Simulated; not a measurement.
A 72-atom cell of Y on the Ta site in epsilon TaN, charge 0, off equilibrium (a step of a relaxation). Level of theory: PBE, PAW (plane waves to 420 eV). 4×4×4 Γ-centred k-points, no spin polarisation. The relaxation began from host sites. No random moves were made, so the site's symmetry is held.

```
72
Lattice="10.455 0.000 0.000 -5.227 9.054 0.000 0.000 0.000 8.764" Properties=species:S:1:pos:R:3 pbc="T T T"
Y      0.000     0.000     0.000
Ta     0.000     3.018     1.461
Ta     2.614     1.509     1.461
N     -1.026     1.776     0.000
N      2.051     0.000     0.000
N      1.588     2.751     0.000
Ta     0.000     0.000     2.921
Ta     0.000     3.018     4.382
Ta     2.614     1.509     4.382
N     -1.026     1.776     2.921
N      2.051     0.000     2.921
N      1.588     2.751     2.921
Ta     0.000     0.000     5.843
Ta     0.000     3.018     7.303
Ta     2.614     1.509     7.303
N     -1.026     1.776     5.843
N      2.051     0.000     5.843
N      1.588     2.751     5.843
Ta    -2.614     4.527     0.000
Ta    -2.614     7.545     1.461
Ta     0.000     6.036     1.461
N     -3.639     6.303     0.000
N     -0.562     4.527     0.000
N     -1.026     7.277     0.000
Ta    -2.614     4.527     2.921
Ta    -2.614     7.545     4.382
Ta     0.000     6.036     4.382
N     -3.639     6.303     2.921
N     -0.562     4.527     2.921
N     -1.026     7.277     2.921
Ta    -2.614     4.527     5.843
Ta    -2.614     7.545     7.303
Ta     0.000     6.036     7.303
N     -3.639     6.303     5.843
N     -0.562     4.527     5.843
N     -1.026     7.277     5.843
Ta     5.227     0.000     0.000
Ta     5.227     3.018     1.461
Ta     7.841     1.509     1.461
N      4.202     1.776     0.000
N      7.279     0.000     0.000
N      6.815     2.751     0.000
Ta     5.227     0.000     2.921
Ta     5.227     3.018     4.382
Ta     7.841     1.509     4.382
N      4.202     1.776     2.921
N      7.279     0.000     2.921
N      6.815     2.751     2.921
Ta     5.227     0.000     5.843
Ta     5.227     3.018     7.303
Ta     7.841     1.509     7.303
N      4.202     1.776     5.843
N      7.279     0.000     5.843
N      6.815     2.751     5.843
Ta     2.614     4.527     0.000
Ta     2.614     7.545     1.461
Ta     5.227     6.036     1.461
N      1.588     6.303     0.000
N      4.665     4.527     0.000
N      4.202     7.277     0.000
Ta     2.614     4.527     2.921
Ta     2.614     7.545     4.382
Ta     5.227     6.036     4.382
N      1.588     6.303     2.921
N      4.665     4.527     2.921
N      4.202     7.277     2.921
Ta     2.614     4.527     5.843
Ta     2.614     7.545     7.303
Ta     5.227     6.036     7.303
N      1.588     6.303     5.843
N      4.665     4.527     5.843
N      4.202     7.277     5.843
```

**Question.** Which atoms (counted from 1) feel the largest forces, and how much energy is released by the end of this relaxation?

**Answer.** 
```csv
atom,Fx,Fy,Fz,size (eV/Å)
N4,-1.63,2.82,0.00,3.26
N60,-1.63,-2.82,0.00,3.26
N5,3.26,0.00,0.00,3.26
Ta7,0.00,0.00,1.43,1.43
Ta13,0.00,0.00,-1.43,1.43
```
Relaxation lowers the energy by 0.78 eV.
